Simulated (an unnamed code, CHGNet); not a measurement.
AlB2-type TiB2, elastic constant C44

Reference value: 260 GPa (measured, temperature not stated, no zero-point or thermal correction; as tabulated in Liu et al. (2023), arXiv:2002.00005).

```json
[
 {"level (code)": "CHGNet 0.3.0 (CHGNet)", "value (GPa)": "?", "cell (Å³/atom)": "8.56"},
 {"level (code)": "LDA (unnamed code)", "value (GPa)": "289", "cell (Å³/atom)": "8.17"},
 {"level (code)": "PBE (unnamed code)", "value (GPa)": "258", "cell (Å³/atom)": "8.56"},
 {"level (code)": "PBEsol (unnamed code)", "value (GPa)": "276", "cell (Å³/atom)": "8.37"},
 {"level (code)": "r²SCAN (unnamed code)", "value (GPa)": "266", "cell (Å³/atom)": "8.51"}
]
```

### Question
What belongs in the gaps?

### Answer

- CHGNet 0.3.0 (CHGNet), value (GPa): 64.5

Differences against the reference: CHGNet 0.3.0 -75 %, LDA +11.2 %, PBE -0.8 %, PBEsol +6.2 %, r²SCAN +2.3 %.

The reference's temperature isn't stated, so close values are not ranked against it. Off by more than 25 % (a bound picked here): CHGNet 0.3.0 (-75 %).

The measured value isn't corrected to a static lattice, so vibrations enter the comparison. A static lattice is as a rule stiffer than a warm one, by over a tenth in soft solids.  Each level is taken at its own relaxed cell. Cutoffs differ between the levels. The unnamed code's density-functional and Hartree–Fock values are scalar-relativistic unless marked +SOC, with PAW data made under PBE.

Machine-learned potentials (CHGNet 0.3.0) are trained on DFT data, which may include these solids.

Differences are worked out from the printed values.

The unnamed code is a quantum-chemistry and plane-wave program.
